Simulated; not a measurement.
```
CELL_PARAMETERS angstrom
      0.00000     2.73533     2.73533
      2.73533     0.00000     2.73533
      2.73533     2.73533     0.00000
ATOMIC_POSITIONS crystal
  Al 0.00000 0.00000 0.00000
  P  0.75000 0.75000 0.75000
```

All values below come from r2SCAN, rigid bands (plane waves, PAW, scalar-relativistic). Condition of this run: functional r2SCAN on the same cell. Geometry: cell and atoms relaxed with PBEsol.

Problem. Predict the electron conductivity mass (n e² τ/σ) at 300 K, by direction if it differs.

Solution. 0.34 mₑ.

Problem. What conductivity effective mass do dilute holes have at 300 K?

Solution. 0.61 mₑ.

Problem. And the band gap?

Solution. 1.92 eV at this level; semilocal functionals usually fall short of the measured gap.

Rigid bands, one relaxation time for all states, no polarons. Spin-orbit coupling is left out; where it splits the top of the valence band it changes the hole mass and lowers the gap by about a third of the splitting. Geometry: cell and atoms relaxed with PBEsol.
